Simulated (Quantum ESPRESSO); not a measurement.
A self-consistent single point of ZrO2 (I4mm, 3 atoms in the cell) with Quantum ESPRESSO.

Method of the run: PBE, SSSP 1.1.2 efficiency (PBE) pseudopotentials (plane waves; Quantum ESPRESSO).

```yaml
crystal:
  lattice:
    - [0.00000, 2.55773, 2.55773]
    - [2.55773, 0.00000, 2.55773]
    - [2.55773, 2.55773, 0.00000]
  atoms:
    - { symbol: Zr, position: [0.00977, 0.00977, 0.99023] }
    - { symbol: O, position: [0.25000, 0.25000, 0.25000] }
    - { symbol: O, position: [0.75000, 0.75000, 0.75000] }
```

Reference input (self-consistent single point, DFT, PBE, plane waves, SSSP 1.1.2 efficiency (PBE) pseudopotentials): ecutwfc = 55 Ry; ecutrho = 440 Ry; occupations = smearing; smearing = fd; degauss = 0.000734986 Ry; potentials = {Zr: Zr_pbe_v1.uspp.F.UPF, O: O.pbe-n-kjpaw_psl.0.1.UPF}; K_POINTS = automatic 4 4 4 0 0 0; conv_thr = 1e-11 Ry; mixing_beta = 0.4. This run's input differs from it in these lines:

```diff
@@ -30,3 +30,3 @@
 K_POINTS automatic
-4 4 4  0 0 0
+14 14 14  1 1 1
 CELL_PARAMETERS angstrom
```

Output, abridged:

```
     Self-consistent Calculation

     iteration #  1     ecut=    55.00 Ry     beta= 0.40

     negative rho (up, down):  6.348E-02 0.000E+00

     total energy              =    -182.62216089 Ry
     estimated scf accuracy    <       1.12402311 Ry

     iteration #  2     ecut=    55.00 Ry     beta= 0.40

     negative rho (up, down):  6.459E-02 0.000E+00

     total energy              =    -182.92559059 Ry
     estimated scf accuracy    <       0.09543405 Ry

     iteration #  3     ecut=    55.00 Ry     beta= 0.40

     negative rho (up, down):  6.704E-02 0.000E+00

     total energy              =    -182.93801233 Ry
     estimated scf accuracy    <       0.01147549 Ry

   [... 8 blocks of this kind left out ...]

     iteration # 12     ecut=    55.00 Ry     beta= 0.40

     negative rho (up, down):  6.655E-02 0.000E+00

     total energy              =    -182.93979687 Ry
     estimated scf accuracy    <          2.7E-11 Ry

     iteration # 13     ecut=    55.00 Ry     beta= 0.40

     negative rho (up, down):  6.655E-02 0.000E+00
     End of self-consistent calculation

     Number of k-points >= 100: set verbosity='high' to print the bands.

     the Fermi energy is    14.0459 ev

!    total energy              =    -182.93979687 Ry
     estimated scf accuracy    <          5.4E-13 Ry
     smearing contrib. (-TS)   =       0.00000000 Ry
     internal energy E=F+TS    =    -182.93979687 Ry

     convergence has been achieved in  13 iterations

     negative rho (up, down):  6.655E-02 0.000E+00

     Forces acting on atoms (cartesian axes, Ry/au):

     atom    1 type  1   force =     0.00000000    0.00000000   -0.00817595
     atom    2 type  2   force =     0.00000000    0.00000000    0.00408797
     atom    3 type  2   force =     0.00000000    0.00000000    0.00408797

     Total force =     0.010013     Total SCF correction =     0.000000

     negative rho (up, down):  6.655E-02 0.000E+00
          total   stress  (Ry/bohr**3)                   (kbar)     P=       -1.52
  -0.00001019  -0.00000000  -0.00000000           -1.50       -0.00       -0.00
   0.00000000  -0.00001019   0.00000000            0.00       -1.50        0.00
  -0.00000000  -0.00000000  -0.00001055           -0.00       -0.00       -1.55

   JOB DONE.
```

The run converged in 13 iterations. Against the reference run the free energy hardly moves (within 1 meV/atom), the pressure stays at -0.15 GPa, the largest force hardly changes (0.209 to 0.210 eV/Å) and the gap on the mesh goes from 3.308 to 3.366 eV.

The starting cell has typed, rounded lattice constants, without a prior relaxation at this level. Its lattice was rescaled by up to half a per cent. One atom was moved a little off its site on purpose. The shifted mesh does not hold Γ, so a gap read on it misses any band edge there.

Cost on one core of a shared machine: roughly 5 min.
